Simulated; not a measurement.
A 64-atom cell of Al on the Ga site in zinc-blende GaSb, charge 0, off equilibrium (a step of a relaxation). Method: PBE, PAW (plane waves to 420 eV). 2×2×2 shifted k-points, no spin polarisation. The relaxation began from host sites, with small random moves. Other starts of this defect can end lower.

```
64
Lattice="12.425 0.000 0.000 0.000 0.000 -12.425 0.000 12.425 0.000" Properties=species:S:1:pos:R:3 pbc="T T T"
Al     0.036    -0.026    -0.016
Ga     0.010     3.111    -3.103
Ga     3.080     3.096     0.018
Ga     3.096    -0.016    -3.086
Sb     1.561     4.671    -1.560
Sb     1.551     1.550    -4.666
Sb     4.637     1.560    -1.557
Sb     4.672     4.653    -4.667
Ga     0.008     6.213    -0.002
Ga     0.014     9.325    -3.104
Ga     3.105     9.330     0.006
Ga     3.113     6.213    -3.108
Sb     1.507    10.890    -1.472
Sb     1.555     7.769    -4.654
Sb     4.650     7.774    -1.552
Sb     4.649    10.885    -4.667
Ga     0.002    -0.010    -6.213
Ga     0.015     3.111    -9.332
Ga     3.115     3.112    -6.212
Ga     3.105     0.006    -9.323
Sb     1.559     4.648    -7.775
Sb     1.483     1.527   -10.841
Sb     4.662     1.549    -7.755
Sb     4.664     4.648   -10.875
Ga     0.019     6.217    -6.215
Ga     0.001     9.334    -9.325
Ga     3.102     9.320    -6.219
Ga     3.112     6.215    -9.329
Sb     1.551    10.878    -7.782
Sb     1.558     7.781   -10.875
Sb     4.661     7.750    -7.771
Sb     4.654    10.872   -10.864
Ga     6.196    -0.001    -0.001
Ga     6.205     3.104    -3.100
Ga     9.319     3.114    -0.010
Ga     9.323    -0.009    -3.117
Sb     7.768     4.660    -1.570
Sb     7.782     1.568    -4.661
Sb    10.821     1.501    -1.606
Sb    10.890     4.653    -4.669
Ga     6.217     6.207    -0.003
Ga     6.215     9.327    -3.104
Ga     9.328     9.320     0.005
Ga     9.337     6.213    -3.105
Sb     7.779    10.868    -1.534
Sb     7.777     7.778    -4.660
Sb    10.891     7.775    -1.554
Sb    10.879    10.862    -4.668
Ga     6.220     0.000    -6.213
Ga     6.218     3.104    -9.324
Ga     9.339     3.106    -6.229
Ga     9.326    -0.011    -9.322
Sb     7.782     4.666    -7.765
Sb     7.773     1.530   -10.881
Sb    10.895     1.544    -7.791
Sb    10.884     4.674   -10.885
Ga     6.214     6.215    -6.216
Ga     6.209     9.321    -9.323
Ga     9.327     9.329    -6.211
Ga     9.328     6.212    -9.316
Sb     7.759    10.858    -7.773
Sb     7.766     7.766   -10.860
Sb    10.889     7.772    -7.767
Sb    10.822    10.931   -10.846
```

Which atoms (counted from 1) feel the largest forces, and how much energy is released by the end of this relaxation?


| atom | Fx | Fy | Fz | size (eV/Å) |
|---|---|---|---|---|
| Sb13 | 0.59 | -0.45 | -0.76 | 1.06 |
| Al1 | -0.89 | 0.47 | 0.32 | 1.06 |
| Sb39 | 0.56 | 0.41 | 0.44 | 0.82 |
| Sb64 | 0.50 | -0.52 | -0.35 | 0.80 |
| Sb22 | 0.53 | 0.12 | -0.25 | 0.60 |
| Ga52 | -0.30 | 0.25 | 0.28 | 0.48 |
Relaxation lowers the energy by 0.19 eV.
